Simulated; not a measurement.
Consider Ag in the fcc (Cu type) structure (space group Fm-3m, No. 225; a = 4.054 Å).

Structures relaxed with PBEsol (PAW, spin-orbit coupling left out).

Base:

Simulated powder pattern, Co Kα, λ = 1.79026 Å (kinematic, ideal powder, no thermal factors, no anomalous dispersion; the 8 strongest lines at most, above 2 %, up to 2θ = 90°):

```tsv
2θ (°)	I/Imax (%)	hkl
44.97	100	(111)
52.41	48	(200)
77.29	30	(220)
```

One thing is altered: Cu replaces 25.0 % of the Ag, ordered in a cell of 4 atoms (starting symmetry Cmmm) and fully relaxed.

Starting cell:

```yaml
crystal:
  lattice:
    - [0.00000, -1.97147, -1.97147]
    - [-3.94294, 1.97147, -1.97147]
    - [3.94294, 1.97147, -1.97147]
  atoms:
    - { symbol: Ag, position: [0.00000, 0.00000, 0.00000] }
    - { symbol: Ag, position: [0.50000, 0.00000, 0.50000] }
    - { symbol: Cu, position: [0.50000, 0.50000, 0.00000] }
    - { symbol: Ag, position: [0.00000, 0.50000, 0.50000] }
```

Where do the lines fall after the change?


Simulated powder pattern, Co Kα, λ = 1.79026 Å (kinematic, ideal powder, no thermal factors, no anomalous dispersion; the 8 strongest lines at most, above 2 %, up to 2θ = 90°):

```json
[
 {"2θ (°)": "22.69", "d (Å)": "4.550", "I/Imax (%)": "7.2", "hkl": "(110)"},
 {"2θ (°)": "46.01", "d (Å)": "2.290", "I/Imax (%)": "100", "hkl": "(021)"},
 {"2θ (°)": "46.34", "d (Å)": "2.275", "I/Imax (%)": "98", "hkl": "(220)"},
 {"2θ (°)": "53.56", "d (Å)": "1.987", "I/Imax (%)": "63", "hkl": "(201)"},
 {"2θ (°)": "54.42", "d (Å)": "1.957", "I/Imax (%)": "30", "hkl": "(040)"},
 {"2θ (°)": "78.69", "d (Å)": "1.412", "I/Imax (%)": "10", "hkl": "(002)"},
 {"2θ (°)": "79.65", "d (Å)": "1.398", "I/Imax (%)": "9.8", "hkl": "(400)"},
 {"2θ (°)": "79.88", "d (Å)": "1.394", "I/Imax (%)": "39", "hkl": "(241)"}
]
```

The indices refer to each structure's own conventional cell; one index is shown for lines that coincide. The space group is now Cmmm (No. 65).

These are small ordered cells, not random alloys; other orderings at the same x differ. No phonon test of stability was made. All final runs are without spin polarisation.
